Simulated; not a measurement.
FeS2: response to strain

The reference is FeS₂ (space group Pnnm, No. 58; a = 4.4309 Å, b = 5.4005 Å, c = 3.3793 Å; non-magnetic). Axes: x, y, z lie along a, b, c of the conventional cell.

Strains are applied to the cell and any free atomic positions relax; under biaxial strain the out-of-plane vector relaxes too.

Calculations: r2SCAN, spin-orbit coupling left out.

Notes on the quantities. pressure: mean of the normal stresses, compression positive.

```csv
case,pressure,band gap,smallest direct gap,shortest interatomic distance
base,0.00 GPa,1.35 eV,1.66 eV,2.216 Å
"biaxial strain −1.07 %, plane normal [001], relaxed out of plane",2.78 GPa,1.42 eV,1.72 eV,2.199 Å
"biaxial strain +3.21 %, plane normal [001], relaxed out of plane",-6.81 GPa,1.09 eV,1.44 eV,2.265 Å
isotropic strain −5.34 %,37.54 GPa,1.46 eV,1.77 eV,2.099 Å
isotropic strain +0.74 %,-3.26 GPa,1.31 eV,1.62 eV,2.232 Å
isotropic strain +4.80 %,?,?,?,2.304 Å
tensor shear ε_xy = −2.93 %,0.72 GPa,1.30 eV,1.51 eV,2.164 Å
tensor shear ε_xy = +0.28 %,0.01 GPa,1.35 eV,1.65 eV,2.211 Å
```

**Question.** What belongs in the blanks?

**Answer.** 
- isotropic strain +4.80 %, pressure: -15.67 GPa
- isotropic strain +4.80 %, band gap: 1.14 eV
- isotropic strain +4.80 %, smallest direct gap: 1.45 eV

No phonon test of stability was made. Starting moments died away, wholly or in part, for the base; another magnetic solution may exist. All final runs are without spin polarisation.
